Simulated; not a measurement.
# KNbO3: electrons 3.0×10^21 cm⁻³

Take KNbO3 (space group P4mm, No. 99; a = 3.975 Å, c = 4.108 Å) as the base.

Now apply this change: 0.195 electrons added to each cell, a density of 3.0×10^21 cm⁻³, with a uniform compensating background at fixed cell and a 300 K Fermi–Dirac width.

All numbers come from plane-wave PAW DFT at the r2SCAN level (unnamed code 500 eV), no spin-orbit coupling. Γ-centred 12×12×11 mesh, Fermi–Dirac width 0.0259 eV.

```tsv
quantity	base	changed	shift
gap between the host's bands	2.00 eV	2.15 eV	+0.15 eV
gap character	indirect, A → Γ	indirect, A → Γ	–
Fermi level relative to the doped band's edge (positive inside the band; to 0.05 eV)	–	+0.60 eV	–
```

Charged cell with a jellium background: band edges are those of the host's band count, energies are not comparable with the neutral cell, and many-body gap narrowing is missing. Stability against distortions was not tested. This is not the structure that KNbO3 has at room temperature and ambient pressure.
